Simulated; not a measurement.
A periodic cell of Ti (hcp) whose third vector is tilted, so that it holds one planar fault; atoms relaxed along the normal.

```yaml
crystal:
  lattice:
    - [2.93946, 0.00000, 0.00000]
    - [0.00000, 4.65503, 0.00000]
    - [0.97982, 0.00000, 15.27388]
  atoms:
    - { symbol: Ti, position: [0.48200, 0.00000, 0.05399] }
    - { symbol: Ti, position: [0.18466, 0.50000, 0.94601] }
    - { symbol: Ti, position: [0.70654, 0.00000, 0.88037] }
    - { symbol: Ti, position: [0.96012, 0.50000, 0.11963] }
    - { symbol: Ti, position: [0.37064, 0.00000, 0.38809] }
    - { symbol: Ti, position: [0.40622, 0.50000, 0.28135] }
    - { symbol: Ti, position: [0.92606, 0.00000, 0.22181] }
    - { symbol: Ti, position: [0.85141, 0.50000, 0.44576] }
    - { symbol: Ti, position: [0.26045, 0.00000, 0.71865] }
    - { symbol: Ti, position: [0.29603, 0.50000, 0.61191] }
    - { symbol: Ti, position: [0.81525, 0.00000, 0.55424] }
    - { symbol: Ti, position: [0.74060, 0.50000, 0.77819] }
```

k-points: Γ-centred 14×9×3 mesh; occupations: Fermi-Dirac, 0.10 eV; spin polarisation not allowed. Spin-orbit coupling is left out.

By how much is the crystal slipped, and what fault energy does PBE give against the unslipped cell?

On the prismatic {10-10} plane the upper crystal moved by 4/12 of 1/3<11-20>, a shift of (0.98, 0.00) Å; the fault energy is 285 mJ/m² at the held height of the stack.
